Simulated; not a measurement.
## Bi (within 0.1 Å of Pmma, No. 51, 2 atoms in the cell; start mp-1096851; another form than the element's usual one): properties by level of theory

| level (code) | bulk modulus (GPa) | cohesive energy (eV/atom) |
|---|---|---|
| LDA | 53.9 | 3.45 |
| PBEsol | 41.0 | ___ |
| r²SCAN | 51.0 | 2.22 |

What belongs in the gaps?


- PBEsol, cohesive energy (eV/atom): 2.88

Caveats: the bulk modulus is −V dP/dV from two cells at ±2 % in volume; in these, the atoms shifted and the cell changed shape under LDA and PBEsol, which softens the crystal, while under r²SCAN the cell was only scaled evenly and the atoms kept their fractional positions, so its bulk modulus can't be compared directly with the other two; the relaxation could not lower the start's symmetry, so the cell can be a saddle point above a distorted one (LDA, PBEsol, r²SCAN). The program's density-functional and Hartree–Fock values are scalar-relativistic unless marked +SOC, with PAW data made under PBE.

Unless a cell is named, each level is at its own relaxed cell (LDA 32.62, PBEsol 33.34, r²SCAN 34.44 Å³/atom).

Free atoms are spin-polarised, in the lowest state found; at levels without +SOC their spin–orbit coupling is left out.

The computed numbers hold no vibrational or temperature effects.

A start named mp-… is a Materials Project structure, which need not be a measured phase.
